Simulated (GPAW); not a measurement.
Worked example: self-consistent single point of CsCdN₃O₆ (R3, 11 atoms in the cell) in GPAW.

Method: PBEsol, GPAW PAW datasets PBEsol (made by gpaw-setup) (plane waves; GPAW).

```xyz
11
Lattice="3.9599 2.2863 3.2070 -3.9599 2.2863 3.2070 0.0000 -4.5725 3.2070" Properties=species:S:1:pos:R:3 pbc="T T T"
Cs     0.0000     0.0000     4.2840
Cd     0.0000     0.0000     9.4312
N      0.1010     1.9127     7.7510
N     -1.7070    -0.8689     7.7510
N      1.6059    -1.0438     7.7510
O      2.0300    -0.3708     6.7841
O     -0.6939     1.9434     6.7841
O     -1.3361    -1.5727     6.7841
O      0.9983    -3.0535     4.7197
O      2.1453     2.3913     4.7197
O     -3.1435     0.6622     4.7197
```

Reference input (self-consistent single point, DFT LDA (Perdew-Wang 92), plane waves, GPAW PAW datasets LDA (gpaw-data 1.0.1)): mode = pw; ecut = 950 eV; xc = LDA; kpts = 3 3 3; mesh shift (steps) = 0 0 0; occupations.name = fermi-dirac; occupations.width = 0 eV; nbands = -6; convergence.forces = 0.001 eV/Å; convergence.bands = -4; symmetry.symmorphic = false; symmetry.tolerance = 0.0005. This run's input differs from it in these lines:

```diff
@@ -22,3 +22,3 @@
 calc = GPAW(mode={'name': 'pw', 'ecut': 950},
-            xc='LDA',
+            xc='PBEsol',
             kpts=(3, 3, 3),
```

Its files differ too (potentials: GPAW PAW datasets PBEsol (made by gpaw-setup)).

The program printed (abridged):

```
     iter     time        total  log10-change:
                         energy   eigst   dens  force
iter:   1 --:--:--   -72.864290   +0.39
iter:   2 --:--:--   -71.922661   -0.88  -1.02
iter:   3 --:--:--   -69.308845   -0.64  -1.07
iter:   4 --:--:--   -69.233472   -1.24  -1.34
iter:   5 --:--:--   -69.059346   -1.35  -1.46
iter:   6 --:--:--   -69.021386   -1.83  -1.80
iter:   7 --:--:--   -68.980083   -2.14  -1.93
iter:   8 --:--:--   -68.945401   -2.30  -2.08
iter:   9 --:--:--   -68.941264   -3.63  -2.60
iter:  10 --:--:--   -68.940758c  -3.82  -2.67
iter:  11 --:--:--   -68.940792c  -4.75  -2.86
iter:  12 --:--:--   -68.940272c  -3.79  -2.90
iter:  13 --:--:--   -68.940075c  -4.24  -3.06
iter:  14 --:--:--   -68.940011c  -5.62  -3.37
iter:  15 --:--:--   -68.940002c  -6.59  -3.42
iter:  16 --:--:--   -68.940031c  -4.94  -3.43
iter:  17 --:--:--   -68.939999c  -5.94  -3.78
iter:  18 --:--:--   -68.939983c  -6.00  -3.88
iter:  19 --:--:--   -68.939983c  -7.27  -3.98
iter:  20 --:--:--   -68.939982c  -6.69  -4.06c
iter:  21 --:--:--   -68.939981c  -7.15  -4.16c
iter:  22 --:--:--   -68.939981c  -7.49c -4.28c
iter:  23 --:--:--   -68.939980c  -7.93c -4.44c -3.07c
Converged after 23 iterations.

Dipole moment: (-0.000000, 0.000005, 44.411085) |e|*Ang

Energy contributions relative to reference atoms: (reference = -380449.091690)

Kinetic:        +77.142108
Potential:      -81.231878
External:        +0.000000
XC:             -66.525980
Entropy (-ST):   +0.000000
Local:           +1.675769
SIC:             +0.000000
--------------------------
Free energy:    -68.939980
Extrapolated:   -68.939980

Showing only first 2 kpts
 Kpt  Band  Eigenvalues  Occupancy
  0    34      2.37423    2.00000
  0    35      2.37423    2.00000
  0    36      4.91512    0.00000
  0    37      4.91512    0.00000

  1    34      1.72736    2.00000
  1    35      1.97357    2.00000
  1    36      4.75952    0.00000
  1    37      4.80854    0.00000

Fermi level: 3.56185

Gap: 2.375 eV
Transition (v -> c):
   [... lines left out ...]
Direct gap: 2.417 eV
   [... lines left out ...]
  5 O    -0.23486   -0.46063    0.60910
  6 O     0.51635    0.02692    0.60910
  7 O    -0.28149    0.43371    0.60910
  8 O     0.65677   -0.12660   -0.17360
  9 O    -0.21874    0.63208   -0.17360
 10 O    -0.43802   -0.50548   -0.17360

Stress tensor:
     0.024156     0.000000     0.000000
     0.000000     0.024156    -0.000000
     0.000000    -0.000000     0.023962
Stress (GPa, Voigt): [ 3.8702  3.8702  3.8391 -0.      0.      0.    ]
```

The run converged in 23 iterations. GPAW prints stress with tension positive. Against the reference run the largest force goes from 1.310 to 0.799 eV/Å and the gap on the mesh goes from 2.305 to 2.375 eV.

At such cutoffs GPAW's stress carries a finite-basis (Pulay) error, which enters relaxed cells too; its log prints stress with tension positive.

The starting cell comes from a database of computed structures (which also holds hypothetical and non-ambient phases and stackings), without a prior relaxation at this level.

Cost on one core of a shared machine: roughly 80 s.
